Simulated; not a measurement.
Co-slab (√7×√7) on TaS2-1T (2×2), started at antiparallel, shifted by (1/3,2/3) (layers strained to one cell; started ferromagnetic); the local minimum reached from a spacing of 1.8 Å, and another start can end elsewhere

Level of theory: PBE+D3(BJ) (plane waves to 420 eV, PAW). Scalar-relativistic, without spin–orbit coupling; the geometry lies near a switch of the D3 term's coordination numbers. Its k-point mesh 6×6×1, Fermi–Dirac width 0.05 eV. A dipole correction is on.

| Item | Result |
|---|---|
| gap between facing atomic planes | 1.80 Å |
| step of the vacuum level across the stack (top less bottom) | -0.40 eV |
| in-plane strain of Co-slab against the same thin slab relaxed alone | +3.4 % |
| interaction energy of the frozen layers | -128.4 meV/Å² |
| interaction energy without the D3 term at this geometry | -59.9 meV/Å² |
| work functions of the lower and upper faces | 5.28 and 4.88 eV |

```xyz
40
Lattice="6.6907 0.0000 0.0000 -3.3453 5.7943 0.0000 0.0000 0.0000 29.7020" Properties=species:S:1:pos:R:3 pbc="T T T"
S      1.6543     0.9551     9.3715
S      0.0000     3.8629     9.5252
S      5.0364     0.9551     9.3715
S      3.3453     3.8841     9.3715
Ta     0.0000     0.0000    10.9631
Ta    -1.7837     2.8406    10.9349
Ta     3.3519     0.1245    10.9349
Ta     1.7772     2.8293    10.9349
S     -0.0008     1.9491    12.4739
S     -1.6569     4.8204    12.4739
S      3.3453     1.9314    12.6774
S      1.6578     4.8190    12.4739
Co     0.0000     0.0000    14.4774
Co    -0.4509     2.4529    14.5745
Co    -0.9956     4.9583    14.5745
Co     1.9147     1.7044    14.5465
Co     1.4465     4.1774    14.5745
Co     4.2572     0.8060    14.5465
Co     3.8641     3.2839    14.5465
Co     5.7313     1.0855    16.4538
Co    -1.4228     3.5779    16.4758
Co     1.4198     0.2881    16.4538
Co     0.9582     2.7732    16.4758
Co     0.4646     5.2375    16.4758
Co     3.3453     1.9314    16.4653
Co     2.8850     4.4207    16.4538
Co     0.0000     0.0000    18.4783
Co    -0.4779     2.4833    18.4825
Co    -0.9558     4.9665    18.4825
Co     1.9116     1.6555    18.4824
Co     1.4337     4.1388    18.4825
Co     4.3011     0.8278    18.4824
Co     3.8232     3.3110    18.4824
Co     5.7349     1.1037    20.3998
Co    -1.4337     3.5869    20.4003
Co     1.4337     0.2759    20.3998
Co     0.9558     2.7592    20.4003
Co     0.4779     5.2424    20.4003
Co     3.3453     1.9314    20.4005
Co     2.8674     4.4147    20.3998
```
Starting moments (μB, in the order of the record's atoms S S S S Ta Ta Ta Ta S S S S Co Co Co Co Co Co Co Co Co Co Co Co Co Co Co Co Co Co Co Co Co Co Co Co Co Co Co Co): 0.0 0.0 0.0 0.0 0.0 0.0 0.0 0.0 0.0 0.0 0.0 0.0 1.7 1.7 1.7 1.7 1.7 1.7 1.7 1.7 1.7 1.7 1.7 1.7 1.7 1.7 1.7 1.7 1.7 1.7 1.7 1.7 1.7 1.7 1.7 1.7 1.7 1.7 1.7 1.7.
